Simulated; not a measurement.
Start from Yb in the fcc (Cu type) structure (space group Fm-3m, No. 225; a = 5.067 Å).

All numbers come from PBEsol (plane waves to 420 eV, PAW, without spin-orbit coupling), earlier PAW set.

One change was made to it. Results:

The shortest interatomic distance shrinks by 0.879 bohr to 5.891 bohr; the density rises by 4.577 g/cm³ to 13.41 g/cm³.

What was done to the base?
(A) pressure −1 GPa
(B) pressure 60 GPa
(C) pressure 18 GPa

C, pressure 18 GPa. For comparison, the shortest interatomic distance in the other runs: pressure −1 GPa gives 6.889 bohr; pressure 60 GPa gives 5.286 bohr.

The state of the 4f shell was not checked for lower solutions. Load acts through the strain it causes; cell and atoms are relaxed under it. Whether these cells are dynamically stable was not tested. No other phases were tried under pressure. Seeded moments were not kept for the base. The final runs are not spin-polarised.

The program is an electronic-structure code.
